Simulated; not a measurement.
Consider CaO in the rock salt structure (space group Fm-3m, No. 225; a = 4.8308 Å). Axes: x, y, z lie along the cube axes.

Structures relaxed with PBE (plane waves to 420 eV, PAW, without spin-orbit coupling).

Base:

Simulated powder pattern, Co Kα, λ = 1.79026 Å (kinematic, ideal powder, no thermal factors, no anomalous dispersion; the 10 strongest lines at most, above 2 %, up to 2θ = 90°):

```
2θ (°)  I/Imax (%)    hkl
------  ----------  -----
37.44           38  (111)
43.50          100  (200)
63.22           58  (220)
75.84           16  (311)
79.87           18  (222)
```

It is then changed as follows: tensor shear ε_xy = +1.71 % (engineering shear γ = 0.0342); the atoms relax in the strained cell.

After the change:

Simulated powder pattern, Co Kα, λ = 1.79026 Å (kinematic, ideal powder, no thermal factors, no anomalous dispersion; the 10 strongest lines at most, above 2 %, up to 2θ = 90°):

```tsv
2θ (°)	I/Imax (%)	hkl
37.01	30	(111)
37.89	28	(1 -1 1)
43.50	50	(002)
43.52	100	(200)
62.03	15	(220)
63.23	58	(202)
64.45	14	(2 -2 0)
75.04	8.2	(311)
78.80	14	(222)
80.99	13	(2 -2 2)
```

The indices refer to the base's conventional cell; one index is shown for lines that coincide. The space group is now Immm (No. 71).

No phonon test of stability was made.

The program is an electronic-structure code.
